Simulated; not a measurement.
SiS2, response to strain

Consider SiS2 (space group I-42d, No. 122; a = 5.555 Å, c = 8.696 Å). Axes: x, y, z lie along a, b, c of the conventional cell.

Strains are applied to the cell and any free atomic positions relax; under biaxial strain the out-of-plane vector relaxes too.

Levels (PAW): r2SCAN (500 eV, no spin-orbit coupling); HSE06 (420 eV, no spin-orbit coupling).

Band gaps by level, all at the geometries relaxed with r2SCAN:

```csv
case,r2SCAN,HSE06
base,3.54 eV,4.20 eV
"biaxial strain −1.71 %, plane normal [001], relaxed out of plane",3.43 eV,?
uniaxial strain ε_yy = +0.69 %,3.56 eV,?
"strain tensor (xx, yy, zz, yz, xz, xy) = (+2.14, −0.37, −2.02, +1.33, −0.10, +0.53) %",3.57 eV,4.20 eV
```

Task: What belongs in the blanks?

Result: 
- biaxial strain −1.71 %, plane normal [001], relaxed out of plane, HSE06: 4.09 eV
- uniaxial strain ε_yy = +0.69 %, HSE06: 4.23 eV

Single points use the geometry relaxed with r2SCAN. The hybrid gap comes from the SCF mesh plus the semilocal run's edge points and a few special points and is an upper bound. Whether these cells are dynamically stable was not tested.
